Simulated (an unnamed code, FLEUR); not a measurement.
A FLEUR input for a self-consistent single point of Sn (I4_1/amd, 2 atoms in the cell) (DFT, PBEsol, all-electron FLAPW (FLEUR), scalar-relativistic valence):

Input of the input generator:

```
Sn FLAPW
&input film=f /
-5.5743934909 5.5743934909 3.0322129656
5.5743934909 -5.5743934909 3.0322129656
5.5743934909 5.5743934909 -3.0322129656
1.0
1.0 1.0 1.0

2
50 0.7500000000 0.2500000000 0.5000000000
50 0.0000000000 0.0000000000 0.0000000000

&comp jspins=1 /
&exco xctyp='PBEs' /
&kpt div1=9 div2=9 div3=9 /
&end /
```

```xml
<?xml version="1.0" encoding="UTF-8" standalone="no"?>
<fleurInput fleurInputVersion="0.39">
   <comment>
      Sn FLAPW                                                                                            
   </comment>
   <calculationSetup>
      <cutoffs Kmax="3.8" Gmax="15.2" GmaxXC="15.2" numbands="0"/>
      <scfLoop itmax="60" minDistance="0.00001" maxIterBroyd="15" imix="Anderson" alpha="0.05" precondParam="0.0" spinf="2.0"/>
      <coreElectrons ctail="T" frcor="F" kcrel="0" coretail_lmax="0"/>
      <xcFunctional name="PBEs" relativisticCorrections="F"/>
      <magnetism jspins="1"/>
      <soc l_soc="F" theta="0.0" phi="0.0" spav="F"/>
      <expertModes spex="0" secvar="F"/>
      <geometryOptimization l_f="T" forcealpha="1.0" forcemix="BFGS" epsdisp="0.00001" epsforce="0.00001"/>
      <ldaU l_linMix="F" mixParam="0.05" spinf="1.0"/>
   </calculationSetup>
   <cell>
      <bzIntegration valenceElectrons="28.0" mode="hist" fermiSmearingEnergy="0.00499791">
         <kPointListSelection listName="default-1"/>
         <!-- k-points included here -->
         <xi:include xmlns:xi="http://www.w3.org/2001/XInclude" href="kpts.xml"> </xi:include>
      </bzIntegration>
      <!-- symmetry operations included here -->
      <xi:include xmlns:xi="http://www.w3.org/2001/XInclude" href="sym.xml"> </xi:include>
      <bulkLattice scale="1.0">
         <bravaisMatrix>
            <row-1>   -5.5743934909000004     5.5743934909000004     3.0322129655999999</row-1>
            <row-2>    5.5743934909000004    -5.5743934909000004     3.0322129655999999</row-2>
            <row-3>    5.5743934909000004     5.5743934909000004    -3.0322129655999999</row-3>
         </bravaisMatrix>
      </bulkLattice>
   </cell>
   <atomSpecies>
      <species name="Tin (Sn)" element="Sn" atomicNumber="50">
         <mtSphere radius="2.68" gridPoints="925" logIncrement="0.014"/>
         <atomicCutoffs lmax="10" lnonsphr="8"/>
         <electronConfig flipSpins="F">
            <coreConfig>(1s1/2) (2s1/2) (2p1/2) (2p3/2) (3s1/2) (3p1/2) (3p3/2) (4s1/2) (3d3/2) (3d5/2) (4p1/2) (4p3/2)</coreConfig>
            <valenceConfig>(5s1/2) (4d3/2) (4d5/2) (5p1/2) (5p3/2)</valenceConfig>
            <stateOccupation state="(5p1/2)" spinUp="0.3333333333333" spinDown="0.3333333333333"/>
            <stateOccupation state="(5p3/2)" spinUp="0.6666666666667" spinDown="0.6666666666667"/>
         </electronConfig>
         <energyParameters s="5" p="5" d="5" f="4"/>
         <lo type="SCLO" l="2" n="4" eDeriv="0"/>
      </species>
   </atomSpecies>
   <atomGroups>
      <atomGroup species="Tin (Sn)">
         <relPos label="                   1">-1.000/8.000 1.000/8.000 1.000/4.000</relPos>
         <relPos label="                   2">1.000/8.000 -1.000/8.000 -1.000/4.000</relPos>
         <force calculate="T" relaxXYZ="TTT"/>
      </atomGroup>
   </atomGroups>
   <output dos="F" band="F" slice="F">
      <checks vchk="F" cdinf="F"/>
      <bandDOS minEnergy="-.5*Htr" maxEnergy="0.5*Htr" sigma="0.015" storeEVData="T"/>
      <vacuumDOS vacdos="F" integ="F" star="F" nstars="0" locx1="0.0" locy1="0.0" locx2="0.0" locy2="0.0" nstm="0" tworkf="0.0"/>
      <unfoldingBand unfoldBand="F" supercellX="1" supercellY="1" supercellZ="1"/>
      <plotting iplot="0" polar="F">
         <plot TwoD="T" vec1="  1.0  0.0  0.0" vec2="  0.0  1.0  0.0" vec3="  0.0  0.0  1.0" zero="  0.0  0.0  0.0" file="plot"/>
      </plotting>
      <chargeDensitySlicing numkpt="0" minEigenval="0.0" maxEigenval="0.0" nnne="0" pallst="F"/>
      <specialOutput eonly="F"/>
      <magneticCircularDichroism mcd="F" energyLo="-10.0" energyUp="0.0"/>
   </output>
  <!-- We include the file relax.xml here to enable relaxations (see documentation) -->
  <xi:include xmlns:xi="http://www.w3.org/2001/XInclude" href="relax.xml"> <xi:fallback/> </xi:include>
</fleurInput>
```

Give the unnamed-code input for the same structure, mesh, smearing and functional.

One input that does it (others would too):

Unnamed-code input:
```yaml
crystal:
  lattice:
    - [-2.949842, 2.949842, 1.604578]
    - [2.949842, -2.949842, 1.604578]
    - [2.949842, 2.949842, -1.604578]
  atoms:
    - { symbol: Sn, position: [0.750000, 0.250000, 0.500000] }
    - { symbol: Sn, position: [0.000000, 0.000000, 0.000000] }
kpoints:
  mp_grid: { grid: [9, 9, 9] }
hamiltonian:
  xc: pbesol
  pseudopotentials: { paw: { folder: ./paw }, kind: paw }
scf:
  occupations: { method: fermi_dirac, width: 0.136 }
output:
  forces: true
  eigenvalues: true
  stress: true
```

Basis settings and potentials, where a program has them, do not carry over. This input uses DFT, PBEsol, plane waves, PAW files made with PBE.

The starting cell comes from a database of computed structures (which also holds hypothetical and non-ambient phases and stackings), without a prior relaxation at this level. Its lattice was rescaled by a random factor within 2.5 % of one.
